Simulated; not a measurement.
Cost and result by functional for the adsorption energy of CO on the 1x1 (100) surface of rock-salt TiN (cut with top plane N + Ti), one in a 2x2 cell, started at the site 'bridge N-Ti (span 2.1 Å)', in the program (plane waves, PAW). Single points on the PBE structure, on one kind of machine; costs are rough ratios of the slab run's core time (references not counted) to the cheapest single point. r2SCAN's cost holds its higher cutoff (500 against 420 eV). Differences are taken against r2SCAN for comparison alone: no measured value is at hand, so the table doesn't rank accuracy.

Host crystal: rock-salt TiN, a metal or without a clear band gap (PBE).

Model: 34-atom slab, 6.5 Å thick at the start under the adsorbate (thin: gaps and levels are the slab's own), 5x5x1 mesh, Fermi-Dirac 0.1 eV, dipole correction, 16 atoms held, the rest relaxed; held to the start's symmetry, so lower structures may exist; no spin, no spin-orbit, no U, no dispersion correction. At the end it is bonded to Ti. In PBE it is, or lies within 0.03 eV of, the lowest of the starts that converged. These notes are the PBE run's. Adsorption energies are against CO(g). A negative adsorption energy means that the adsorbate is more stable on the surface than in its reference.

| functional | relative cost | adsorption energy (eV) | less r2SCAN (eV) |
|---|---|---|---|
| RPBE | 1 | -0.44 | 0.30 |
| r2SCAN | 2 | -0.75 | 0.00 |
| PBE (the relaxed run's value) | – | -0.66 | 0.09 |

The values span 0.30 eV, while the single points' costs differ by a factor of roughly 2. Differences are of unrounded values.

The program is a first-principles code.
